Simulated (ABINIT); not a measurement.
Worked example: self-consistent single point of AlN (P6_3mc, 4 atoms in the cell) in ABINIT.

Method of the run: PBE, norm-conserving pseudopotentials (PseudoDojo nc-sr-05 PBE standard) (plane waves; ABINIT).

The change in words: lattice scaled by 0.98. Reference geometry:
```yaml
crystal:
  lattice:
    - [3.09324, 0.00000, 0.00000]
    - [-1.54662, 2.67882, 0.00000]
    - [0.00000, 0.00000, 4.96027]
  atoms:
    - { symbol: Al, position: [0.66667, 0.33333, 0.49929] }
    - { symbol: Al, position: [0.33333, 0.66667, 0.99929] }
    - { symbol: N, position: [0.66667, 0.33333, 0.88071] }
    - { symbol: N, position: [0.33333, 0.66667, 0.38071] }
```

Reference input (self-consistent single point, DFT, PBE, plane waves, norm-conserving pseudopotentials (PseudoDojo nc-sr-05 PBE standard)): pseudos = [Al.upf, N.upf]; ecut = 42 Ha; ixc = 11; occopt = 3; tsmear = 0.02 eV; ngkpt = 6 6 4; nshiftk = 1; shiftk = 0 0 0; potentials = PseudoDojo nc-sr-05 PBE standard; nband = 13; kptopt = 1; nstep = 80. This run's input differs from it in these lines:

```diff
@@ -3,6 +3,6 @@
 pseudos "Al.upf, N.upf"
-acell 3.0932365255 3.0932365255 4.9602680000 Angstrom
+acell 3.0313719074 3.0313719074 4.8610630000 Angstrom
 rprim
-         1.0000000000   -0.0000000452    0.0000000000
-        -0.4999999608    0.8660254264    0.0000000000
+         1.0000000000    0.0000000071    0.0000000000
+        -0.5000000061    0.8660254002    0.0000000000
          0.0000000000    0.0000000000    1.0000000000
```

The program printed (abridged):

```
--- !BeginCycle
solver: {iscf: 7, nstep: 80, nline: 4, wfoptalg: 0, }
tolerances: {tolvrs: 1.00E-10, }
...

     iter   Etot(hartree)      deltaE(h)  residm     vres2
 ETOT  1  -25.253117136206    -2.525E+01 8.890E-02 1.149E+03
 ETOT  2  -25.359257295944    -1.061E-01 2.341E-02 8.191E+02
 ETOT  3  -25.579329105633    -2.201E-01 1.792E-02 9.040E-01
 ETOT  4  -25.579800238915    -4.711E-04 7.198E-03 1.989E-02
 ETOT  5  -25.579801812563    -1.574E-06 4.096E-03 1.807E-03
 ETOT  6  -25.579801929216    -1.167E-07 1.906E-03 3.719E-05
 ETOT  7  -25.579801938407    -9.191E-09 3.350E-04 2.338E-06
 ETOT  8  -25.579801938970    -5.628E-10 4.799E-04 7.627E-08
 ETOT  9  -25.579801938991    -2.039E-11 1.441E-04 1.421E-09
 ETOT 10  -25.579801938991    -3.553E-14 1.107E-04 3.264E-11
 At SCF step   10       vres2   =  3.26E-11 < tolvrs=  1.00E-10 =>converged.

 Cartesian components of stress tensor (hartree/bohr^3)
  sigma(1 1)= -7.64042628E-04  sigma(3 2)=  0.00000000E+00
  sigma(2 2)= -7.64042628E-04  sigma(3 1)=  0.00000000E+00
  sigma(3 3)= -7.10247680E-04  sigma(2 1)= -2.02696569E-13

 ----iterations are completed or convergence reached----

 reduced coordinates (array xred) for    4 atoms
       0.666666666667      0.333333333333      0.499290000000
       0.333333333333      0.666666666667      0.999290000000
       0.666666666667      0.333333333333      0.880710000000
       0.333333333333      0.666666666667      0.380710000000
 cartesian forces (eV/Angstrom) at end:
    1      0.00000000000000     0.00000000000000    -0.04176136033399
   [... lines left out ...]
 Fermi (or HOMO) energy (hartree) =   0.30967   Average Vxc (hartree)=  -0.40532
 Fermi (or HOMO) energy (eV) =   8.42642   Average Vxc (eV)= -11.02923
   [... lines left out ...]
total_energy        : -2.55798019389905E+01
total_energy_eV     : -6.96061809624644E+02
band_energy         :  3.70605485194234E-01
...

-Cartesian components of stress tensor (GPa)         [Pressure=  2.1951E+01 GPa]
- sigma(1 1)= -2.24789064E+01  sigma(3 2)=  0.00000000E+00
- sigma(2 2)= -2.24789064E+01  sigma(3 1)=  0.00000000E+00
- sigma(3 3)= -2.08962047E+01  sigma(2 1)= -5.96353795E-09

 Calculation completed.
```

The run converged in 10 iterations. Against the reference run the free energy goes up by 53.2 meV/atom, the pressure goes from 6.96 to 21.95 GPa, the largest force goes from 0.017 to 0.042 eV/Å and the gap on the mesh goes from 4.354 to 4.902 eV.

The starting cell comes from a database of computed structures (which also holds hypothetical and non-ambient phases and stackings), without a prior relaxation at this level. Its lattice was rescaled by a random factor within 2.5 % of one. For this run, on top of that: lattice scaled by 0.98. With a pressure of about 22 GPa the cell is away from its equilibrium volume at this level.

Cost on one core of a shared machine: roughly 70 s.
